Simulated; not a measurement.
Subject: the energy of one form of SiC over another. The value is E(A) − E(B), in meV per atom.

A: SiC (2H, wurtzite, P6₃mc), 4 atoms in the cell, strained: lattice held at the given values, k-point mesh 11×11×6 on the run's own vectors.
```xyz
4
Lattice="3.0787 0.0000 0.0000 -1.5394 2.6663 0.0000 0.0000 0.0000 5.0276" Properties=species:S:1:pos:R:3 pbc="T T T"
C      0.0000     0.0000     0.0034
Si     0.0000     1.7775     0.6251
C      0.0000     1.7775     2.5172
Si     0.0000     0.0000     3.1388
```

B: SiC (3C, zinc blende, F-43m), 6 atoms in the cell, strained: lattice held at the given values, k-point mesh 11×11×4 on the run's own vectors.
```yaml
crystal:
  lattice:
    - [3.07874, 0.00000, 0.00000]
    - [-1.53937, 2.66626, 0.00000]
    - [0.00000, 0.00000, 7.54133]
  atoms:
    - { symbol: C, position: [0.00000, 0.00000, 0.00000] }
    - { symbol: Si, position: [0.33333, 0.66667, 0.08333] }
    - { symbol: C, position: [0.33333, 0.66667, 0.33333] }
    - { symbol: Si, position: [0.66667, 0.33333, 0.41667] }
    - { symbol: C, position: [0.66667, 0.33333, 0.66667] }
    - { symbol: Si, position: [0.00000, 0.00000, 0.75000] }
```

All numbers come from an electronic-structure code, plane waves with PAW, its PAW set soft_1, cutoff 420 eV, 500 eV for r2SCAN. The structures are at rest with PBE, within the held lattices; other levels are single points on them. HSE06 runs on coarser k-point meshes, mended by the PBE difference between the two meshes. Neutral cells; Fermi-Dirac smearing of at most 0.05 eV in the solids, energies taken to zero width. The lattices are those relaxed with PBE or held as stated, so at other levels the solids can be strained, which adds to the spread. A dispersion term (D3(BJ), or D4 for r2SCAN) was computed beside these levels and is taken off wherever the name lacks it. No zero-point or thermal terms. No structure search was made; lower ones may exist.

**Question.** Predict the value from r2SCAN.

**Answer.** 4 meV/atom for A less B, so SiC (3C, zinc blende, F-43m) (B) lies lower.

**Question.** What do the other levels give, and how wide is the spread?

**Answer.** 
```json
[
 {"Level": "PBE", "value (meV/atom)": "3", "less r2SCAN": "-1"},
 {"Level": "HSE06", "value (meV/atom)": "2", "less r2SCAN": "-2"}
]
```

The levels span only 2 meV/atom, too little to tell them apart.
